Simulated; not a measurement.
**The (0001) surface of wurtzite AlN (2x2 with 3 H on 4 top atoms; a constructed slab, bottom: 3 H on 4 bottom sites)**

Computed with PBE (plane waves to 420 eV, PAW).

Model: 46-atom slab, H6Al20N20, 13.3 Å thick at the start with caps and adatoms (thin: gaps and levels are the slab's own), 4x4x1 mesh, Fermi-Dirac 0.025 eV, dipole correction, 8 atoms held, the rest relaxed; symmetry of the start imposed; no spin, no spin-orbit, no U.

```
Quantity                                                                        Result
-----------------------------------------------  -------------------------------------
gap of the slab on its k-mesh                                                  1.89 eV
highest filled level below the top vacuum level                                7.78 eV
energy released by relaxation                                                  1.05 eV
cost                                             about 8 core-minutes (a rough figure)
```
